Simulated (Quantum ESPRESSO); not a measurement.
Density of states of a (100) slab of Be (cut from a parent of space group no. 194; 8 atoms in the cell).

```yaml
crystal:
  lattice:
    - [2.31506, 0.00000, 0.00000]
    - [0.00000, 3.65345, 0.00000]
    - [0.00000, 0.00000, 22.53790]
  atoms:
    - { symbol: Be, position: [0.50000, 0.75000, 0.35496] }
    - { symbol: Be, position: [0.00000, 0.25000, 0.38397] }
    - { symbol: Be, position: [0.00000, 0.75000, 0.44198] }
    - { symbol: Be, position: [0.50000, 0.25000, 0.47099] }
    - { symbol: Be, position: [0.50000, 0.75000, 0.52901] }
    - { symbol: Be, position: [0.00000, 0.25000, 0.55802] }
    - { symbol: Be, position: [0.00000, 0.75000, 0.61603] }
    - { symbol: Be, position: [0.50000, 0.25000, 0.64504] }
```

Level of theory: PBE, PSlibrary ultrasoft (PBE) pseudopotentials (plane waves; Quantum ESPRESSO).

SCF settings: ecutwfc = 40 Ry; ecutrho = 240 Ry; occupations = smearing; smearing = methfessel-paxton; degauss = 0.0147 Ry; potentials = {Be: Be.pbe-n-rrkjus_psl.1.0.0.UPF}; K_POINTS = automatic 16 10 1 0 0 0; conv_thr = 1e-10 Ry; mixing_beta = 0.3. Keys of the DOS step: nscf.calculation = nscf; nscf.verbosity = high; nscf.nbnd = 18; nscf.startingwfc = random; nscf.diago_thr_init = 1e-06; nscf.diagonalization = cg; nscf.K_POINTS = automatic 29 19 1 0 0 0; dos.x.fildos = dos.dat; dos.x.Emin = -15 eV; dos.x.Emax = 30 eV; dos.x.DeltaE = 0.05 eV; dos.x.ngauss = 0; dos.x.degauss = 0.02205 Ry.

The starting cell comes from a database of computed structures (which also holds hypothetical and non-ambient phases and stackings), without a prior relaxation at this level. The slab is cut from that crystal, and its faces are unrelaxed. Its lattice was rescaled in the plane by a random factor within 2.5 % of one.

Total DOS (both spins), as means of the tabulated values in each energy bin; the zero is the program's Fermi level or highest filled level, and the curve is cut to this window:

(E (eV), states/eV/cell): (-7.80, 0.96); (-7.40, 1.10); (-7.00, 1.40); (-6.60, 1.47); (-6.20, 1.45); (-5.80, 1.43); (-5.40, 1.50); (-5.00, 1.55); (-4.60, 1.87); (-4.20, 2.19); (-3.80, 2.03); (-3.40, 1.87); (-3.00, 2.24); (-2.60, 2.83); (-2.20, 2.80); (-1.80, 2.02); (-1.40, 1.94); (-1.00, 1.89); (-0.60, 1.63); (-0.20, 1.48); (0.20, 1.60); (0.60, 1.72); (1.00, 1.44); (1.40, 1.53); (1.80, 1.73); (2.20, 2.29); (2.60, 2.21)

Around zero the curve holds about 1.5 states/eV/cell.
